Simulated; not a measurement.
# A computed series for PdF2: response to strain

Start from PdF2 in the rutile structure (space group P4_2/mnm, No. 136; a = 4.811 Å, c = 3.471 Å).

Strains are applied to the cell and any free atomic positions relax.

The values are results of PBEsol, scalar-relativistic without spin-orbit coupling, not measurements.

Candidates:
(a) isotropic strain +3.66 %
(b) isotropic strain +4.56 %
(c) isotropic strain −1.60 %

Notes on the quantities. energy relative to the base: free energy F.

Question: Order them by energy relative to the base, highest first.

Answer: (b) isotropic strain +4.56 % (+74 meV/atom), (a) isotropic strain +3.66 % (+50 meV/atom), (c) isotropic strain −1.60 % (+12 meV/atom)

Whether these cells are dynamically stable was not tested. Seeded moments were not kept for the base. No Hubbard U is applied, and correlation can decide whether such a compound is a metal. All final runs are without spin polarisation, so the cell and energies are those of a non-magnetic state; real PdF2 is an antiferromagnetic insulator with high-spin Pd(II).
